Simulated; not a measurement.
SiF4 (I-43m, No. 217, 5 atoms in the cell), treated with r²SCAN-D4 (plane waves, PAW).

Settings: plane-wave cutoff 560 eV, 10×10×10 k mesh, Fermi–Dirac smearing 0.01 eV, scalar-relativistic PAW data made under PBE.

Computed at the level's own relaxed cell.

```yaml
crystal:
  lattice:
    - [-2.64249, 2.64249, 2.64249]
    - [2.64249, -2.64249, 2.64249]
    - [2.64249, 2.64249, -2.64249]
  atoms:
    - { symbol: Si, position: [0.00000, 0.00000, 0.00000] }
    - { symbol: F, position: [0.65897, 0.65897, 0.65897] }
    - { symbol: F, position: [0.00000, 0.00000, 0.34103] }
    - { symbol: F, position: [0.00000, 0.34103, 0.00000] }
    - { symbol: F, position: [0.34103, 0.00000, 0.00000] }
```

Q: List the 17 lowest band energies at Γ above −25 eV (eV, relative to the valence band maximum), grouping those that round alike.

A: At Γ: -22.73, -21.58 (×3), -4.68, -3.51 (×3), -1.10 (×2), -0.85 (×3), -0.74 (×3), 8.90.

The program is an electronic-structure code.
